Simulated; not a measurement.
Consider CsSnBr3 in the cubic perovskite structure (space group Pm-3m, No. 221; a = 5.896 Å). Axes: x, y, z lie along the cube axes.

Modification: the cell is stretched by 5.41 % along x with no lateral relaxation, atoms relaxed at fixed cell.

Levels (PAW, earlier PAW set): PBE (420 eV, no SOC); HSE06 (420 eV, scalar-relativistic without spin-orbit coupling).

The geometry is relaxed with PBE.

```
Quantity       Result
------------  -------
PBE band gap  0.69 eV
```

Q: Predict the band gap from HSE06.

A: The band gap rises by 0.477 eV to 1.16 eV.

Single points use the geometry relaxed with PBE. The hybrid gap comes from the SCF mesh plus the semilocal run's edge points and a few special points and is an upper bound. The cells carry an imposed strain or load. Whether these cells are dynamically stable was not tested. Many cubic perovskites are stable only at high temperature; tilts and polar distortions were not tested.
